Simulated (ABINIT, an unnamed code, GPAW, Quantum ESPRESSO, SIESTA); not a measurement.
**Y (P-1, 2 atoms in the cell) computed with different codes at matched settings**

Self-consistent single point, at a second geometry (lattice scaled by 0.98). First geometry:

```xyz
2
Lattice="3.6426 0.0000 0.0000 -1.8213 3.1546 0.0000 0.0000 0.0000 5.8792" Properties=species:S:1:pos:R:3 pbc="T T T"
Y      0.0011     2.1012     1.4820
Y      1.8202     1.0533     4.3972
```
Moments meant for the start (each program seeds them in its own way; μB, in the order of the atoms Y Y): 1.0 1.0.

Shared settings, as the unnamed code writes them: kpoints.mp_grid.grid = 6 6 3; scf.occupations.method = gaussian; scf.occupations.width = 0.0073 Ry. Potentials and cutoffs stand in the table.

| code | model | ΔF from the first geometry (meV/atom) | pressure (GPa) | largest force (eV/Å) | cutoff |
|---|---|---|---|---|---|
| SIESTA | GGA PBE, numerical atomic orbitals DZP, PseudoDojo PBE standard norm-conserving potentials (rewritten from UPF to PSML) | -4.5 | 0.94 | 0.079 | grid 400 Ry |
| GPAW | PBE, GPAW PAW datasets PBE (gpaw-data 1.0.1) | -3.3 | 0.93 | 0.079 | 600 eV |
| unnamed code | PBE, default PAW files | -3.1 | 0.96 | 0.079 | 30.9 Ry |
| Quantum ESPRESSO | PBE, GBRV 1.5 ultrasoft (PBE) pseudopotentials | -3.1 | 0.88 | 0.080 | 40 Ry |
| ABINIT | PBE, norm-conserving pseudopotentials (PseudoDojo nc-sr-05 PBE standard) | -2.9 | 0.96 | 0.080 | 72 Ry |

On the unnamed code's run: the starting moments vanished: the run ended non-magnetic. The program warned that a starting moment was not kept.

The spread over the programs that give each value: ΔF from the first geometry within 1.6 meV/atom; pressure within 0.08 GPa; largest force within 0.001 eV/Å.

SIESTA uses small atom-centred bases, whose incompleteness enters pressures, forces and empty levels differently from a plane-wave cutoff. The unnamed code's pressure is given at a fixed set of plane waves, as the other plane-wave codes print theirs.

The shared mesh is coarse (it stands for a supercell whose shortest vector is 17 Å), so the values are not converged in it.

The starting cell comes from a database of computed structures (which also holds hypothetical and non-ambient phases and stackings), without a prior relaxation at this level. Its atoms were displaced at random from the sites of space group no. 194. For this run, on top of that: lattice scaled by 0.98.

Left out of this page: Elk (not drawn, or without a comparable value).

Keys are those of the unnamed code.
